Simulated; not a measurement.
A geometry from early in the relaxation of a constructed model of the (111) surface of silicon, (√3x√3)R30° Pb adatom at T4 (bottom of the slab: 3 H on 3 bottom sites).

```yaml
crystal:
  lattice:
    - [5.80181, 3.34968, 0.00000]
    - [-5.80181, 3.34968, 0.00000]
    - [0.00000, 0.00000, 30.00000]
  atoms:
    - { symbol: Si, position: [0.00000, 0.00000, 0.32226] }
    - { symbol: Si, position: [0.33333, 0.66667, 0.32226] }
    - { symbol: Si, position: [0.66667, 0.33333, 0.32226] }
    - { symbol: Si, position: [0.00000, 0.66667, 0.34858] }
    - { symbol: Si, position: [0.33333, 0.33333, 0.34858] }
    - { symbol: Si, position: [0.66667, 0.00000, 0.34858] }
    - { symbol: Si, position: [0.00000, 0.66709, 0.42740] }
    - { symbol: Si, position: [0.33291, 0.33291, 0.42740] }
    - { symbol: Si, position: [0.66709, 0.00000, 0.42740] }
    - { symbol: Si, position: [0.00000, 0.33382, 0.45364] }
    - { symbol: Si, position: [0.33382, 0.00000, 0.45364] }
    - { symbol: Si, position: [0.66618, 0.66618, 0.45364] }
    - { symbol: Si, position: [0.00000, 0.33837, 0.53261] }
    - { symbol: Si, position: [0.33836, 0.00000, 0.53261] }
    - { symbol: Si, position: [0.66163, 0.66163, 0.53261] }
    - { symbol: Si, position: [0.00000, 0.00000, 0.55390] }
    - { symbol: Si, position: [0.33333, 0.66667, 0.56049] }
    - { symbol: Si, position: [0.66667, 0.33333, 0.56049] }
    - { symbol: Si, position: [0.00000, 0.00000, 0.63147] }
    - { symbol: Si, position: [0.33333, 0.66667, 0.64031] }
    - { symbol: Si, position: [0.66667, 0.33333, 0.64031] }
    - { symbol: Si, position: [0.00000, 0.67604, 0.66433] }
    - { symbol: Si, position: [0.32396, 0.32396, 0.66433] }
    - { symbol: Si, position: [0.67604, 0.00000, 0.66433] }
    - { symbol: H, position: [0.00000, 0.00000, 0.27240] }
    - { symbol: H, position: [0.33333, 0.66667, 0.27240] }
    - { symbol: H, position: [0.66667, 0.33333, 0.27240] }
    - { symbol: Pb, position: [0.00000, 0.00000, 0.73083] }
```

Set-up: 28 atoms, 13.6 Å thick at the start with caps and adatoms (thin: gaps and levels are the slab's own); mesh 5x5x1; 0.025 eV smearing; dipole correction on; one frame; held to the start's symmetry, so lower structures may exist; spin-polarised, no spin-orbit, no U.

Which of the free atoms feel forces over three tenths of the largest with PBE, and what are they? Held atoms (counted from 1): 1, 2, 3, 4, 5, 6.



```tsv
atom	Fx (eV/Å)	Fy	Fz
Si20	0.00	0.00	0.31
Si21	0.00	0.00	0.31
Si22	-0.27	0.16	-0.03
Si23	0.00	-0.31	-0.03
Si24	0.27	0.16	-0.03
Pb28	0.00	0.00	-0.28
Si16	0.00	0.00	-0.18
H25	0.00	0.00	-0.14
H26	0.00	0.00	-0.13
H27	0.00	0.00	-0.13
```
